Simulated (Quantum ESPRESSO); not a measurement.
**A short convergence ladder for CsBr (Pm-3m, 2 atoms in the cell)**

```yaml
crystal:
  lattice:
    - [4.26855, 0.00000, 0.00000]
    - [0.00000, 4.26855, 0.00000]
    - [0.00000, 0.00000, 4.26855]
  atoms:
    - { symbol: Cs, position: [0.00000, 0.00000, 0.00000] }
    - { symbol: Br, position: [0.50000, 0.50000, 0.50000] }
```

Base method: PBE, GBRV 1.5 ultrasoft (PBE) pseudopotentials (plane waves; Quantum ESPRESSO).

Base settings: ecutwfc = 40 Ry; ecutrho = 200 Ry; occupations = smearing; smearing = fd; degauss = 0.00147 Ry; potentials = {Cs: cs_pbe_v1.uspp.F.UPF, Br: br_pbe_v1.4.uspp.F.UPF}; K_POINTS = automatic 6 6 6 0 0 0; conv_thr = 1e-11 Ry; mixing_beta = 0.3.

Core times come from one kind of shared machine, to one figure; runs under 30 s give none.

**The force threshold of a relaxation**

On CsBr (P4mm, 2 atoms in the cell): one atom moved by 0.15 angstrom.

In this ladder: calculation = relax; tprnfor = default; tstress = default.

The mesh stays at the base's, so the ladder's end is converged at best in this setting alone.

Only quantities that move along the ladder and can be compared are tabulated.

| forc_conv_thr | free energy less the last step's (meV/atom) | largest force left (eV/Å) | relaxation steps | core time / last (rough) |
|---|---|---|---|---|
| 0.0078 Ry/bohr | 5.25 | 0.1404 | 0 | 0.2 |
| 0.0019 Ry/bohr | 0.00 | 0.0000 | 8 | 1 |
| 0.00078 Ry/bohr | 0.00 | 0.0000 | 8 | 0.9 |
| 3.9e-05 Ry/bohr | 0.00 | 0.0000 | 8 | 1 |

Coarsest forc_conv_thr that holds the largest force left within 0.02 eV/Å of the last step, with all finer ones: 0.0019 Ry/bohr; the step before is off by 0.14 eV/Å.

Coarsest forc_conv_thr that holds the free energy within 1 meV/atom of the last step, with all finer ones: 0.0019 Ry/bohr; the step before is off by 5.2 meV/atom.

On the base run: the starting cell has typed, rounded lattice constants, without a prior relaxation at this level. Its lattice was rescaled by up to half a per cent.
